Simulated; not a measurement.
Consider AlN in the wurtzite structure (space group P6_3mc, No. 186; a = 3.114 Å, c = 4.984 Å).

Perturbation: every Al is replaced by P, then cell and atoms are relaxed. The PN that results is no longer wurtzite: it has come apart into buckled layers (a = 2.699 Å, c = 10.231 Å, still P6_3mc), with each P bonded to three N at 1.78 Å. All values below are for this layered structure.

Levels (PAW): PBEsol (420 eV, scalar-relativistic without spin-orbit coupling); r2SCAN (500 eV, no spin-orbit coupling); HSE06 (420 eV, no spin-orbit coupling); PBEsol+SOC (420 eV, with spin-orbit coupling).

One geometry, relaxed with PBEsol, under each level:

```csv
level,band gap,lowest conduction level above the VBM at special points,pressure
PBEsol,1.57 eV,M 1.57 eV; L 1.61 eV; K 2.01 eV; H 2.08 eV,0.00 GPa
r2SCAN,1.96 eV,M 1.96 eV; L 2.01 eV; K 2.37 eV; H 2.44 eV,0.37 GPa
HSE06,2.69 eV,M 2.69 eV; L 2.73 eV; K 3.14 eV; Γ 6.18 eV,–
PBEsol+SOC,1.57 eV,M 1.57 eV; L 1.61 eV; K 2.01 eV; H 2.07 eV,0.00 GPa
```

The other levels were not relaxed again; they use the same geometry. The hybrid gap comes from the SCF mesh plus the semilocal run's edge points and a few special points and is an upper bound. Differences between runs with and without spin-orbit coupling are approximate. A substituted structure is a hypothetical phase: it was relaxed in the symmetry of its start and not tested for stability.
